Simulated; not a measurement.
## Number of N neighbours of B in related cells

A. BN (P6₃/mmc)
B. BN (zinc blende, F-43m)

Plane-wave PAW calculations with the program, its PAW set soft_1. Each column's cells are at rest at that level. No structure search was made; lower ones may exist. Atoms count as bonded under 1.18 times the sum of their covalent radii (1.35 for H and a metal); two metal atoms count in their first shell alone, and not where both have two or more other neighbours (but for close pairs of Ga, In, Hg or Tl). Mixed cases give the mean and the count of atoms with each number.

```tsv
cell	PBE+D3(BJ)
A	3
B	4
```

With PBE+D3(BJ) the value of B exceeds that of A by 1.
